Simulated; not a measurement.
SiC (zinc blende, 3C), cut as [100] wire, round, centred on channel, 0.70 nm across, surface passivated with hydrogen; geometry relaxed with PBE. The relaxation kept the symmetry of its start, so a lower minimum of less symmetry isn't excluded. The period along the axis is held at the bulk value. With PBE the gap on the k-mesh of the run is 4.05 eV. k-points: Γ-centred 1×1×6 mesh; occupations: Fermi-Dirac, 0.020 eV; spin polarisation not allowed. No spin-orbit coupling.

Question: What gap does HSE06 give on the same geometry and mesh?

Answer: 5.12 eV, wider by 1.08 eV.
